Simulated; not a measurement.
K2PtC2: response to strain

Base system: K2PtC2 (space group P-3m1, No. 164; a = 5.210 Å, c = 5.226 Å; a cell from a computed database, its experimental status unchecked). Axes: x lies along a and z along c of the hexagonal cell.

Strains are applied to the cell and any free atomic positions relax; under biaxial strain the out-of-plane vector relaxes too.

Level of theory: PBE (PAW; 420 eV plane waves; spin-orbit coupling left out), earlier PAW set.

```tsv
biaxial strain, plane normal [001], relaxed out of plane (%)	band gap (eV)
-4.62	1.08
-2.29	1.00
-1.77	0.98
-1.53	?
0	0.93
```

Fit E_g = E₀ + Dε (ε in %) to the rows shown and predict the withheld row.

Least squares on the printed values gives E₀ = 0.93 eV, D = -32.7 meV per % of strain (largest residual 0.00 eV); this predicts 0.98 eV, and the run gives 0.97 eV, in agreement.

Spin-orbit coupling, missing from the scalar runs, can matter with Pt. No phonon test of stability was made.
